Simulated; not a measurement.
Consider interstitial H in Al2ZnTe4 (I-4), charge state +1. All values below come from PBE, PAW (plane waves to 420 eV).

56-site cell at the relaxed PBE lattice, the Γ point alone, smearing 0.01 eV, spin-restricted, no finite-size correction. Energies are static. Spin-orbit coupling is left out. The charge state is imposed; whether it is stable for some Fermi level was not computed. Sites that were not tried may lie lower.

Barriers: single points on a 2×2×2 k-point mesh shifted by half a step at the bands' geometries (they differ from the bands' own by up to 0.05 eV, and are uncertain by about as much).

The step: a concerted move, in which H travels most. Atoms about the jump, Cartesian Å from the middle of the jump, before and after:

```json
[
 {"atom": "H1", "x0": "1.63", "y0": "0.42", "z0": "0.00", "x1": "-1.63", "y1": "-0.42", "z1": "0.00"},
 {"atom": "Zn2", "x0": "-0.53", "y0": "-0.38", "z0": "-0.79", "x1": "0.53", "y1": "0.38", "z1": "-0.79"},
 {"atom": "Te3", "x0": "1.59", "y0": "1.62", "z0": "1.20", "x1": "1.52", "y1": "1.66", "z1": "1.23"},
 {"atom": "Te4", "x0": "-1.52", "y0": "-1.66", "z0": "1.23", "x1": "-1.59", "y1": "-1.62", "z1": "1.20"},
 {"atom": "Al5", "x0": "3.14", "y0": "-0.03", "z0": "2.75", "x1": "3.07", "y1": "-0.01", "z1": "2.64"},
 {"atom": "Al6", "x0": "-3.07", "y0": "0.01", "z0": "2.64", "x1": "-3.14", "y1": "0.03", "z1": "2.75"}
]
```

### Question
Where do these atoms stand at the saddle point, and how high is it?

### Answer

```json
[
 {"atom": "H1", "x": "0.00", "y": "0.00", "z": "1.02"},
 {"atom": "Zn2", "x": "0.00", "y": "0.00", "z": "-0.78"},
 {"atom": "Te3", "x": "1.38", "y": "1.56", "z": "1.25"},
 {"atom": "Te4", "x": "-1.38", "y": "-1.56", "z": "1.26"},
 {"atom": "Al5", "x": "3.03", "y": "-0.04", "z": "2.67"},
 {"atom": "Al6", "x": "-3.03", "y": "0.04", "z": "2.67"}
]
```
It lies 0.69 eV above the start and 0.69 eV above the end. The saddle point's order was not checked, and it lies on a symmetry element of the cell, where a band can be held.
